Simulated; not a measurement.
Take BeSe in the zinc blende structure (space group F-43m, No. 216; a = 5.1289 Å) as the base.

All numbers come from PBEsol/PAW, no spin-orbit coupling.

Base values:

Electron mass: 0.84 mₑ along k, 0.26 mₑ across (at X)
Gap character: indirect, Γ → X
Volume per atom: 16.86 Å³
Width of the top valence band: 3.37 eV

It is then changed as follows: Mg takes the place of Be on all its sites, then cell and atoms are relaxed.

Tabulated Pauling electronegativity and covalent radius: Be 1.57, 0.96 Å; Mg 1.31, 1.41 Å.

Q: How does this affect the electron mass?

A: The electron mass becomes 0.18 mₑ (at Γ) (base: 0.84 mₑ along k, 0.26 mₑ across (at X)).

Q: What does the calculation give for the gap character after the change?

A: The gap character changes from indirect, Γ → X to direct at Γ.

Q: How does this affect the volume per atom?

A: The volume per atom increases by 9.29 Å³ (16.86 Å³ → 26.15 Å³).

Q: Predict the new width of the top valence band.

A: The width of the top valence band drops by 1.947 eV, from 3.37 eV to 1.43 eV.

Effective masses come from finite differences of ±0.01 Å⁻¹. Along k means along the line from Γ to the band edge. No phonon test of stability was made. For MgSe in this form, whether it has been made was not checked. This is not the structure that MgSe has at room temperature and ambient pressure.
